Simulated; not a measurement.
The parent structure is CdGa$_{2}$Se$_{4}$ (space group I-4, No. 82; a = 5.868 Å, c = 10.979 Å). Axes: x, y, z lie along a, b, c of the conventional cell.

Method: PBE (plane waves to 420 eV, PAW, no spin-orbit coupling).

The change: compressive biaxial strain of 3.00 % in the plane normal to [001], as in epitaxy on a mismatched substrate; the out-of-plane cell vector and the atoms relax.

Problem. Estimate the effect on the in-plane stress and energy relative to the base.

Solution. The mean in-plane stress (compression positive) comes out as +1.3 GPa; the energy goes up by 6.4 meV/atom.

No phonon test of stability was made.

The program is a code for electronic structure.
